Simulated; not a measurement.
Antifluorite Rb2S, treated with Hartree–Fock (PAW).

Run with plane-wave cutoff 460 eV, 6×6×6 k mesh, Fermi–Dirac smearing 0.01 eV, scalar-relativistic PAW data made under PBE.

Pressure at four volumes; x = ln(V/43.496 Å³). One pressure is withheld.

```tsv
V (Å³/atom)	x	P (GPa)
41.321	-0.0513	?
42.711	-0.0182	0.278
43.496	0.0000	-0.006
45.670	0.0488	-0.661
```

Q: Pass a parabola P(x) through the three rows shown, estimate the bulk modulus and its pressure derivative near zero pressure, and predict the withheld pressure.

A: Slopes between the rows: (-0.006 − (0.278))/(0.0000 − (-0.0182)) = -15.60 and (-0.661 − (-0.006))/(0.0488 − (0.0000)) = -13.42 GPa. Their difference over the span 0.0670 is c = 2.18/0.0670 = 32.5 GPa, so P(x) = 0.278 + (-15.60)(x − (-0.0182)) + 32.5 (x − (-0.0182))(x − (0.0000)). At the middle row B = −dP/dx = −[-15.60 + 32.5 × 0.0182] = 15.0 GPa, and B′ = dB/dP = 2c/B = 4.3. At x = -0.0513 the parabola gives 0.850 GPa; the run gives 0.854 GPa. The Birch–Murnaghan fit to the energies at all volumes has B0 = 15.0 GPa and B′ = 4.5.

Note: the cell is over a tenth larger than the published one: the level's own overestimate first of all, though another phase or state, or a fault of the published cell, is possible.
